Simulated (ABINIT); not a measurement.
A short convergence ladder for Sr (Fm-3m, 1 atom in the cell)

```
Sr
1.0
    0.00000     3.03088     3.03088
    3.03088     0.00000     3.03088
    3.03088     3.03088     0.00000
Sr
1
Direct
  0.00000   0.00000   0.00000
```

Base method: PBE, PAW (JTH v2.0 PBE PAW) (plane waves; ABINIT 10.0.3).

Base settings: pseudos = [Sr.GGA_PBE-JTH.xml]; ecut = 20 Ha; pawecutdg = 40 Ha; pawxcdev = 0; occopt = 3; tsmear = 0.00367493 Ha; ngkpt = 6 6 6; nshiftk = 1; shiftk = 0 0 0; potentials = JTH v2.0 PBE PAW.

The count of work is k-points × plane waves × bands × iterations; it is no time. Core times come from one kind of shared machine, to one figure; runs under 30 s give none.

**The size of a vacancy's supercell**

On Sr (Fm-3m, 4 atoms in the cell), and larger cells.

Steps: 2 x 2 x 1 supercell, one Sr atom taken out, nothing relaxed; 2 x 2 x 2 supercell, one Sr atom taken out, nothing relaxed; and so on, with the mesh thinned in proportion.

Only quantities that move along the ladder and can be compared are tabulated.

```tsv
atoms	unrelaxed vacancy energy (eV)	count of work / last	core time / last (rough)
4	0.874	0.24	0.2
8	0.984	0.23	0.2
12	0.972	1.0	1
```

Smallest size that holds the unrelaxed vacancy energy within 0.05 eV of the last step, with all finer ones: 8, at 0.23 of the last step's count of work and about 0.2 of the last step's time; the step before is off by 0.098 eV. The last step is itself a small cell: vacancies in the 8- and 12-atom cells have the same shortest distance to their periodic images, so their agreement doesn't show that the energy of an isolated vacancy is reached.

On the base run: the starting cell has typed, rounded lattice constants, without a prior relaxation at this level. Its lattice was rescaled by up to half a per cent.

Left out of this page: 1 run of the series outside the window shown, repeating another row's setting, or not comparable.
